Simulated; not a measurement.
A self-consistent single point of CsI (Pm-3m, 2 atoms in the cell) with the program.

Computed with PBE0, PAW files (plane waves).

```
CsI
1.0
    4.77484     0.00000     0.00000
    0.00000     4.77484     0.00000
    0.00000     0.00000     4.77484
Cs I
1 1
Direct
  0.00000   0.00000   0.00000
  0.50000   0.50000   0.50000
```

Reference input (self-consistent single point, DFT, PBE0, plane waves, PAW files made with PBE): basis.ecutwfc = 420 eV; kpoints.mp_grid.grid = 4 4 4; hamiltonian.xc = pbe0; hamiltonian.pseudopotentials = {kind: paw} (the program's default PAW files); scf.occupations.method = fixed. This run's input differs from it in these lines:

```diff
@@ -21,2 +21,4 @@
     method: fixed
+  mixing:
+    preconditioner: ldos
 output:
```

Output (repeated stretches shortened):

```
Error: inconsistent input (scf.mixing.preconditioner, scf.occupations.method): ldos needs the smeared local DOS at the Fermi level to build its model. With no smearing kernel (method: fixed, a smearing width below the step floor, tetrahedron integration, or explicit occupations) the LDOS field is never tabulated. Use a smearing scheme with a finite width, or preconditioner: auto
```

The program stopped before any SCF iteration. 

The starting cell comes from a database of computed structures (which also holds hypothetical and non-ambient phases and stackings), without a prior relaxation at this level. Its lattice was rescaled by a random factor within 2.5 % of one. Spin-orbit coupling is off.

Keys are those of the program.
